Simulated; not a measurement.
A 85-atom cell of Ge interstitial in beta Si3N4, charge +1, off equilibrium (a step of a relaxation). All values below come from PBE, PAW (plane waves to 420 eV). 2×2×2 shifted k-points, spin-polarised from a moment of 1 μB. The relaxation began from the geometry relaxed at the charge before, with small random moves. Other starts of this defect can end lower.

```
85
Lattice="7.664 0.000 0.000 0.000 13.274 0.000 0.000 0.000 8.780" Properties=species:S:1:pos:R:3 pbc="T T T"
Si     0.253     2.824     0.759
Si     1.410     5.505     0.733
Si     1.614     8.169     2.194
Si     2.248    11.652     0.762
Si     2.505     1.171     2.216
Si     3.622     3.968     2.197
Si     4.059     9.269     0.726
Si     5.173    12.058     0.712
Si     5.452     1.565     2.185
Si     6.047     5.121     0.730
Si     6.274     7.782     2.201
Si     7.401    10.523     2.216
N      0.009     4.473     0.729
N      0.000     8.838     2.193
N      1.017     2.145     2.135
N      1.324    11.350     2.196
N      1.440     6.439     2.195
N      2.425     0.166     0.746
N      2.435     8.635     0.728
N      2.796     4.439     0.725
N      3.833     2.231     2.176
N      3.830    11.018     0.720
N      4.869     8.827     2.191
N      5.225     4.635     2.191
N      5.275    13.082     2.203
N      6.236     6.847     0.730
N      6.269     1.984     0.735
N      6.625    11.098     0.753
Si     0.218     2.695     3.666
Si     1.393     5.473     3.660
Si     1.608     8.174     5.113
Si     2.223    11.752     3.659
Si     2.447     1.165     5.113
Si     3.622     3.941     5.113
Si     4.043     9.330     3.661
Si     5.229    12.107     3.665
Si     5.439     1.537     5.112
Si     6.062     5.098     3.653
Si     6.268     7.797     5.114
Si     7.444    10.567     5.111
N      0.011     4.419     3.647
N     -0.001     8.855     5.119
N      1.030     2.173     5.120
N      1.370    11.303     5.124
N      1.431     6.432     5.120
N      2.426     0.208     3.644
N      2.443     8.645     3.660
N      2.799     4.434     3.659
N      3.834     2.210     5.122
N      3.830    11.068     3.633
N      4.865     8.843     5.114
N      5.223     4.638     5.115
N      5.260    13.065     5.119
N      6.249     6.830     3.655
N      6.284     1.980     3.658
N      6.630    11.087     3.650
Si     0.237     2.676     6.550
Si     1.397     5.478     6.570
Si     1.619     8.155     8.040
Si     2.209    11.775     6.553
Si     2.487     1.140     8.008
Si     3.620     3.986     8.046
Si     4.048     9.335     6.578
Si     5.195    12.101     6.555
Si     5.404     1.555     8.026
Si     6.071     5.100     6.580
Si     6.266     7.776     8.034
Si     7.436    10.514     8.054
N      0.011     4.417     6.596
N      0.002     8.827     8.047
N      1.002     2.097     8.101
N      1.328    11.384     8.064
N      1.445     6.433     8.034
N      2.448     0.240     6.573
N      2.440     8.649     6.587
N      2.801     4.440     6.577
N      3.830     2.237     8.054
N      3.824    11.069     6.609
N      4.869     8.822     8.041
N      5.226     4.647     8.044
N      5.353    13.086     8.068
N      6.244     6.829     6.580
N      6.283     1.972     6.613
N      6.605    11.080     6.558
Ge    -0.034     0.006     0.459
```

Which atoms (counted from 1) feel the largest forces, and how much energy is released by the end of this relaxation?


```csv
atom,Fx,Fy,Fz,size (eV/Å)
Si1,-0.30,-2.25,-0.95,2.46
Si61,-0.44,0.68,1.93,2.10
Si57,-0.67,-0.08,1.94,2.06
N15,0.32,0.71,1.90,2.05
N81,-1.45,-1.11,-0.37,1.87
Si8,-0.13,1.55,1.03,1.86
```
Relaxation lowers the energy by 1.08 eV.
